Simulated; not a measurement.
The parent structure is NaF in the rock salt structure (space group Fm-3m, No. 225; a = 4.7012 Å). Axes: x, y, z lie along the cube axes.

The values are results of plane-wave PAW DFT at the PBE level (unnamed code 420 eV), without spin-orbit coupling, not measurements.

Before the change:

| Item | Result |
|---|---|
| Valence-band top at Γ | 0.00, 0.00, 0.00 eV |
| Gap character | direct at Γ |

Modification: a pure shear with ε_xy = ε_yx = 0.0057; the atoms relax in the strained cell.

### Question
How does this affect the stress?

### Answer
The stress (xx, yy, zz, yz, xz, xy; compression positive) comes out as (0.00, 0.00, 0.00, 0.00, 0.00, -0.31) GPa.

### Question
What does the calculation give for the valence-band top at Γ after the change?

### Answer
The valence-band top at Γ (three highest levels, from the VBM) goes from 0.00, 0.00, 0.00 eV to 0.00, -0.02, -0.03 eV.

### Question
How does this affect the energy relative to the base?

### Answer
The energy is nearly the same.

### Question
Estimate the effect on the gap character.

### Answer
The gap character stays direct at Γ.

Whether these cells are dynamically stable was not tested. Labels are those of the standard path for the cell's own space group.
